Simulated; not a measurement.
## How far PBE and r2SCAN part for Re, 2 layers

Consider Re in the hcp (Mg type) structure (space group P6_3/mmc, No. 194; a = 2.775 Å, c = 4.483 Å). Axes: x lies along a and z along c of the hexagonal cell.

(Cell as relaxed with PBE.)

Levels (PAW, earlier PAW set): PBE (420 eV, spin-orbit coupling left out); r2SCAN (500 eV, spin-orbit coupling left out).

Each level relaxes its own structure.

| base | PBE | r2SCAN |
|---|---|---|
| volume per atom | 14.95 Å³ | 14.70 Å³ |
| lattice parameter a | 2.775 Å | 2.758 Å |
| band gap | zero | zero |

Modification: a free-standing slab of 2 layers (2 atoms, 1 a layer) is cut normal to the z axis, with 15 Å of vacuum and the in-plane cell held at bulk.

| quantity | PBE | r2SCAN |
|---|---|---|
| shortest interatomic distance | 2.595 Å | ? |
| excess energy per area of both faces (slab less bulk energy over the cell's area: twice a surface energy) (uncertain by up to 0.05 J/m²) | 5.20 J/m² | ? |
| band gap | zero | ? |

Problem. Given the PBE results, estimate those of r2SCAN.

Solution. 
- shortest interatomic distance, r2SCAN: 2.577 Å
- excess energy per area of both faces (slab less bulk energy over the cell's area: twice a surface energy) (uncertain by up to 0.05 J/m²), r2SCAN: 5.49 J/m²
- band gap, r2SCAN: zero

PBE's shortest interatomic distance lies 0.018 Å above r2SCAN's (0.7 %); PBE's excess energy per area of both faces lies 0.298 J/m² below r2SCAN's; the two agree on the band gap. Neither level is exact; r2SCAN is the comparison here, not a measurement.

Slab and bulk use different k-meshes, which limits the precision of the excess energy. Stability against distortions was not tested. The final runs are not spin-polarised.
